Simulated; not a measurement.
Data:

```
PbTe
1.0
   -0.05395     3.20967     3.22208
    3.20967    -0.05395     3.22208
    3.15572     3.15572     0.00000
Te Pb
1 1
Direct
  0.00000   0.00000   0.00000
  0.50000   0.50000   0.50000
```

The numbers are results of PBEsol with spin-orbit coupling, rigid bands (plane waves, PAW), not measurements. Condition of this run: uniaxial stress along [110] of 1 GPa (compression positive) (the target of the relaxation). Geometry: cell and atoms relaxed with PBEsol, then loaded as said.

Q: Is this a good metal at this level?

A: No. No gap is resolved, and few carriers conduct, as in a semimetal or a zero-gap semiconductor. N(E_F) = 0.021 states/eV a cell at 300 K and the Drude plasma energy along x or y is 0.42 eV, far under that of a simple or noble metal.
